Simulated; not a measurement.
## How far PBE and PBEsol part for hypothetical diamond Bi, pressure 0.3 GPa

Start from Bi in the diamond structure (space group Fd-3m, No. 227; a = 7.2894 Å; a hypothetical phase, not in the database extracts checked).

(Cell as relaxed with PBE.)

Levels (PAW): PBE (420 eV, no spin-orbit coupling); PBEsol (420 eV, no spin-orbit coupling).

Each level relaxes its own structure.

```tsv
base	PBE	PBEsol
volume per atom	48.42 Å³	45.97 Å³
lattice parameter a	728.9 pm	716.5 pm
band gap	zero	zero
```

The change: cell and atoms relaxed at a pressure of 0.3 GPa.

| quantity | PBE | PBEsol |
|---|---|---|
| shortest interatomic distance | 314.6 pm | ? |
| band gap | zero | ? |

Q: Given the PBE results, estimate those of PBEsol.

A: 
- shortest interatomic distance, PBEsol: 309.3 pm
- band gap, PBEsol: zero

PBE's shortest interatomic distance lies 5.3 pm above PBEsol's (1.7 %); the two agree on the band gap. Neither level is exact; PBEsol is the comparison here, not a measurement.

Load acts through the strain it causes; cell and atoms are relaxed under it. Whether these cells are dynamically stable was not tested.
